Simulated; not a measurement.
Consider TlBiS2 (space group R-3m, No. 166).

```
TlBiS2
1.0
    2.04235     1.17915     7.23453
   -2.04235     1.17915     7.23453
    0.00000    -2.35830     7.23453
Tl Bi S
1 1 2
Direct
  0.50000   0.50000   0.50000
  0.00000   0.00000   0.00000
  0.26127   0.26127   0.26127
  0.73873   0.73873   0.73873
```

Cartesian axes are those of the cell as printed.

Levels (PAW): PBEsol (420 eV, without spin-orbit coupling); HSE06 (420 eV, without spin-orbit coupling).

Its gap is 0.16 eV with PBEsol and 0.65 eV with HSE06.

Perturbation: uniaxial strain ε_zz = +1.00 %, all other strain components held at zero, atoms relaxed at fixed cell.

With PBEsol the gap becomes 0.23 eV.

Q: If the HSE06 correction stayed the same, what would the HSE06 gap be, and what does the HSE06 run give?

A: A rigid correction of +0.49 eV gives 0.72 eV. The HSE06 run gives 0.74 eV, so the two effects roughly add.

Single points use the geometry relaxed with PBEsol. With Bi and Tl present, leaving out spin-orbit coupling can change the band edges. Stability against distortions was not tested. The zero or small gap of TlBiS2 can change with the level of theory.
